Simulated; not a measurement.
A computed series for SrTiO3: response to strain

The reference is SrTiO₃ in the cubic perovskite structure (space group Pm-3m, No. 221; a = 3.936 Å). Axes: x, y, z lie along the cube axes.

Strains are applied to the cell and any free atomic positions relax; under biaxial strain the out-of-plane vector relaxes too.

All numbers come from PBE (PAW, spin-orbit coupling left out).

Candidates:
(a) biaxial strain +0.60 %, plane normal [001], relaxed out of plane
(b) biaxial strain +1.80 %, plane normal [001], relaxed out of plane
(c) biaxial strain +3.00 %, plane normal [001], relaxed out of plane

Notes on the quantities. energy relative to the base: free energy F.

**Question.** Order them by energy relative to the base, highest first.

**Answer.** (c) biaxial strain +3.00 %, plane normal [001], relaxed out of plane (+22 meV/atom), (b) biaxial strain +1.80 %, plane normal [001], relaxed out of plane (+8.1 meV/atom), (a) biaxial strain +0.60 %, plane normal [001], relaxed out of plane (+0.9 meV/atom)

No phonon test of stability was made. All final runs are without spin polarisation. Many cubic perovskites are stable only at high temperature; tilts and polar distortions were not tested.
